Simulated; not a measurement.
AgSbTe2 (R-3m, No. 166, 4 atoms in the cell; start mp-12360), treated with PBE0 (PAW).

The input as run:

Input:
```yaml
crystal:
  lattice:
    - [2.1400384581, 1.2355517799, 6.7896228714]
    - [-2.1400384581, 1.2355517799, 6.7896228714]
    - [0.0, -2.4711035597, 6.7896228714]
  atoms:
    - { symbol: Ag, position: [0.5, 0.5, 0.5] }
    - { symbol: Sb, position: [0.0, 0.0, 0.0] }
    - { symbol: Te, position: [0.2440140424, 0.2440140424, 0.2440140424] }
    - { symbol: Te, position: [0.7559859576, 0.7559859576, 0.7559859576] }
basis:
  ecutwfc: 460
  ecutrho_ratio: 4
  xc_grid: 2
kpoints:
  mp_grid: { grid: [8, 8, 8] }
hamiltonian:
  xc: pbe0
  dispersion: none
  pseudopotentials: { paw: { folder: ./paw }, kind: paw }
scf:
  occupations: { method: fermi_dirac, width: 0.01 }
  convergence: { dr2_threshold: 0.0000000004 }
output:
  forces: true
  stress: true
  eigenvalues: true
```

Output (set-up and result lines):

```
WARN output.stress: scf.exx.energy_threshold = 1e-6 eV is looser than the 4e-8 eV advised for a stress under a hybrid functional (1e-8 eV for each atom of the …
Crystal: 4 atoms, lattice volume = 107.716 Å³
Basis set: ecut = 460 eV, 2453 PW (Γ), FFT grids on a1−a3, a2−a3, a3, exchange–correlation on 60×60×108 points (8 copies of the dense FFT grid, shifted against one another)
Bands: 40, of which v1, the nominal top of the filled ones, is band 33 counted from 1 (32 counted from 0)
Symmetry: 12 space group operations
Space group: R-3m (ITA 166), of the structure as read, at distance tolerance 4.8e-5 Å
k-points: 65 of 512
Initial density: superposition of atomic densities (chi_scale 0.1, normalization cell, long waves kept (reshape's long-wave potential 0.03 eV rms))
Functional: x = pbe(κ = 0.804, μ = 0.2195149727645171), c = pbe(β = 0.06672455060314922), warm-up for x = 0.75 pbe(κ = 0.804, μ = 0.2195149727645171) + 0.25 exact, c = pbe(β = 0.06672455060314922)
SCF iter   1: F=—  HF=-28035.656554 eV  |F-HF|=—  |Δ(HF+E_count)|=         —  Δρ=1.63e-2  dr2=6.40e-1
SCF iter   2: F=—  HF=-28035.571568 eV  |F-HF|=—  |Δ(HF+E_count)|=   8.50e-2  Δρ=7.97e-3  dr2=8.48e-2
  ...
SCF 1 converged in 13 iterations: F = -28035.561366 eV  dr2 = 6.45e-11
Crystal: 4 atoms, lattice volume = 107.716 Å³
Initial density: handed on by an earlier stage of this run
Functional: x = 0.75 pbe(κ = 0.804, μ = 0.2195149727645171) + 0.25 exact, c = pbe(β = 0.06672455060314922)
SCF 2 converged in 12 iterations: F = -28048.665341 eV  dr2 = 1.14e-10
Crystal: 4 atoms, lattice volume = 107.716 Å³
SCF 3 converged in 10 iterations: F = -28048.704619 eV  dr2 = 8.86e-11
Crystal: 4 atoms, lattice volume = 107.716 Å³
SCF 4 converged in 8 iterations: F = -28048.713227 eV  dr2 = 2.52e-12
Crystal: 4 atoms, lattice volume = 107.716 Å³
Crystal: 4 atoms, lattice volume = 107.716 Å³
SCF 6 converged in 12 iterations: F = -28048.714439 eV  dr2 = 2.71e-10
Crystal: 4 atoms, lattice volume = 107.716 Å³
Crystal: 4 atoms, lattice volume = 107.716 Å³
SCF iter   2: F=—  HF=-28048.716292 eV  |F-HF|=—  |Δ(HF+E_count)|=  8.22e-10  Δρ=5.09e-7  dr2=3.56e-10
SCF iter   3: F=-28048.716292 eV  HF=-28048.716292 eV  |F-HF|=1.02e-10  |Δ(HF+E_count)|=   1.06e-9  Δρ=2.45e-7  dr2=1.30e-10
SCF 8 converged in 3 iterations: F = -28048.716292 eV  dr2 = 1.30e-10
WARN: The gap between the highest filled level (band 32 at k=42, 11.148 eV) and the lowest unfilled level (band 33 at k=4, 11.380 eV) of the accepted state, …
Free energy (F): -28048.716292 eV
Internal energy: -28048.716292 eV  (E = F + TS)
E sigma→0 (E₀):  -28048.716292 eV
Fermi energy:    11.268068 eV
--- Forces (eV/Å), atoms counted from 1 ---
  atom   1  Ag     0.00000000     0.00000000    -0.00000000
  atom   2  Sb     0.00000000     0.00000000     0.00000000
  atom   3  Te    -0.00000000     0.00000000     0.45750258
  atom   4  Te    -0.00000000    -0.00000000    -0.45750258
--- Stress (GPa, compression-positive) ---
        2.767422       0.000000       0.000000
        0.000000       2.767422      -0.000000
       -0.000000      -0.000000       2.398218
  P = ⅓ Tr σ = 2.6444 GPa (26.444 kbar)
```

The PAW data were made under PBE.

Note: cell and atoms aren't relaxed at this level (largest force component 0.46 eV/Å, pressure 2.6 GPa).

A start named mp-… is a Materials Project structure, which need not be a measured phase.
